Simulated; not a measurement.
The parent structure is PbTe in the rock salt structure (space group Fm-3m, No. 225; a = 6.569 Å). Axes: x, y, z lie along the cube axes.

The values are results of an electronic-structure code, PBE, PAW, cutoff 420 eV, no spin-orbit coupling, earlier PAW set, not measurements.

For the base:

| Property | Result |
|---|---|
| Valley order | L along ⟨111⟩ 0.83 eV; a point along ⟨110⟩, about 0.5 Å⁻¹ from Γ 1.37 eV; a point along ⟨100⟩, about 0.3 Å⁻¹ from Γ 1.81 eV |

Now apply this change: a pure shear with ε_xy = ε_yx = 0.0103, atoms relaxed at fixed cell.

Q: What does the calculation give for the valley order and energy relative to the base after the change?

A: The valley order (the lowest conduction-band minima on the path, energy above the VBM, named in the base's zone) becomes L along [1-11] 0.74 eV; L along [111] 0.83 eV; a point along [1-10], about 0.5 Å⁻¹ from Γ 1.25 eV; a point along [110], about 0.6 Å⁻¹ from Γ 1.40 eV (base: L along ⟨111⟩ 0.83 eV; a point along ⟨110⟩, about 0.5 Å⁻¹ from Γ 1.37 eV; a point along ⟨100⟩, about 0.3 Å⁻¹ from Γ 1.81 eV); the energy grows by 0.7 meV/atom.

Spin-orbit coupling, missing from the scalar runs, can matter with Pb and Te. The levels and masses belong to the bands next to the band gap. The cells carry an imposed strain or load. No phonon test of stability was made.
